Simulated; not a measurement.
Base system: KNbO3 in the cubic perovskite structure (space group Pm-3m, No. 221; a = 3.9962 Å). Axes: x, y, z lie along the cube axes.

It is then changed as follows: uniaxial strain ε_yy = −3.49 %, all other strain components held at zero; the atoms relax in the strained cell.

Computed with Kohn–Sham DFT with the r2SCAN functional, run with PAW and 500 eV plane waves, no spin-orbit coupling.

Question: Give the band edges at the high-symmetry points of the new zone, measured from its valence-band maximum.

Answer: 
```tsv
point	valence edge (eV)	conduction edge (eV)
Γ	-0.69	1.97
X	-0.90	2.11
M	-0.05	4.64
Z	-0.87	2.13
R	-0.10	4.67
A	0.00	5.88
```

The gap is 1.97 eV, indirect, A → Γ.

Whether these cells are dynamically stable was not tested. Many cubic perovskites are stable only at high temperature; tilts and polar distortions were not tested. This is not the structure that KNbO3 has at room temperature and ambient pressure. k-point labels follow each cell's own Brillouin zone.
